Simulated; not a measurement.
## Fault energy of cubic BN on sliding a {111} glide plane along <112>

Cell of 6 layers at fixed height, atoms free along the normal alone. Materials are held in the type named, stable or not.

Method: PBE (plane waves to 420 eV, PAW). Scalar-relativistic, without spin–orbit coupling; PBE gaps are too small against experiment.

| slide (a/6<112>) | γ (mJ/m²) |
|---|---|
| 0.2 | 1572 |
| 0.4 | ___ |
| 0.5 | 3393 |
| 0.6 | 3209 |
| 0.8 | 1698 |
| 1.25 | 4542 |

Question: What belongs in the gaps?

Answer: 
- 0.4, γ (mJ/m²): 3171
